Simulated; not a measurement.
Starting structure for the (10-10) surface of wurtzite AlN in its 1x1 cell (cut with top plane Al + N, bottom plane Al + N), outermost plane spacing 0.90 Å in the ideal cut.

```xyz
16
Lattice="3.1303 0.0000 0.0000 0.0000 5.0182 0.0000 0.0000 0.0000 25.5000" Properties=species:S:1:pos:R:3 pbc="T T T"
Al     1.5651     5.0043     8.2319
N      1.5651     1.9007     8.2319
Al     0.0000     2.4952     9.1355
N      0.0000     4.4098     9.1355
Al     0.0000     5.0043    10.9427
N      0.0000     1.9007    10.9427
Al     1.5651     2.4952    11.8464
N      1.5651     4.4098    11.8464
Al     1.5651     5.0043    13.6536
N      1.5651     1.9007    13.6536
Al     0.0000     2.4952    14.5573
N      0.0000     4.4098    14.5573
Al     0.0000     5.0043    16.3645
N      0.0000     1.9007    16.3645
Al     1.5651     2.4952    17.2681
N      1.5651     4.4098    17.2681
```

Level of theory: PBE (plane waves to 420 eV, PAW).

Set-up: 16 atoms, Al8N8, 9.0 Å thick at the start (thin: gaps and levels are the slab's own); mesh 8x5x1; 0.025 eV smearing; dipole correction on; all atoms relaxed; symmetry of the start imposed; no spin, no spin-orbit, no U.

Problem. Which atoms move most when this structure relaxes, how far, and what energy is gained?

Solution. the energy falls by 1.05 eV. Moves over a fifth of the largest (Å, atoms counted from 1):

| atom | Δx | Δy | Δz |
|---|---|---|---|
| Al1 | 0.00 | 0.13 | 0.27 |
| Al15 | 0.00 | 0.13 | -0.27 |
| Al3 | 0.00 | -0.04 | -0.08 |
| Al13 | 0.00 | -0.04 | 0.08 |

Path of the relaxation:

```
step  E − E_final (eV)
----  ----------------
1                1.047
2                0.322
3                0.060
4                0.003
5                0.000
6                0.000
```
